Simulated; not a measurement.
Start of a relaxation of Al0.5In0.5P (zinc blende type, (001) cell of 16 atoms) strained to GaAs (held in plane at the lattice of GaAs; the alloy is one fixed pattern in a 16-atom cell, repeated, and so ordered):

```
CELL_PARAMETERS angstrom
      8.12834     0.00000     0.00000
      0.00000     8.12834     0.00000
      0.00000     0.00000     5.71630
ATOMIC_POSITIONS crystal
  In 0.00000 0.00000 0.00000
  Al 0.00000 0.50000 0.00000
  In 0.50000 0.00000 0.00000
  Al 0.50000 0.50000 0.00000
  P  0.25000 0.00000 0.25000
  P  0.25000 0.50000 0.25000
  P  0.75000 0.00000 0.25000
  P  0.75000 0.50000 0.25000
  Al 0.25000 0.25000 0.50000
  Al 0.25000 0.75000 0.50000
  In 0.75000 0.25000 0.50000
  In 0.75000 0.75000 0.50000
  P  0.00000 0.25000 0.75000
  P  0.00000 0.75000 0.75000
  P  0.50000 0.25000 0.75000
  P  0.50000 0.75000 0.75000
```

The numbers are results of PBE (plane waves to 420 eV, PAW), not measurements. Scalar-relativistic, without spin–orbit coupling. Its k-point mesh 4×4×6, Fermi–Dirac width 0.01 eV.

Held fixed: cell quantities a, b, angles; free forces relaxed under 0.015 eV/Å.

Question: What does it relax into, and how much energy is released?

Answer: The energy falls by 0.907 eV, and the end has space group P-4m2, which the start had and the run cannot lower.

```
CELL_PARAMETERS angstrom
      8.12834     0.00000     0.00000
      0.00000     8.12834     0.00000
      0.00000     0.00000     5.69848
ATOMIC_POSITIONS crystal
  In 0.00919 0.00000 0.00042
  Al 0.00804 0.50000 0.99865
  In 0.49081 0.00000 0.00042
  Al 0.49196 0.50000 0.99865
  P  0.25000 0.00000 0.29107
  P  0.25000 0.50000 0.25000
  P  0.75000 0.00000 0.25000
  P  0.75000 0.50000 0.20893
  Al 0.25000 0.25804 0.50135
  Al 0.25000 0.74196 0.50135
  In 0.75000 0.25919 0.49958
  In 0.75000 0.74081 0.49958
  P  0.01398 0.26398 0.75000
  P  0.01398 0.73602 0.75000
  P  0.48602 0.26398 0.75000
  P  0.48602 0.73602 0.75000
```
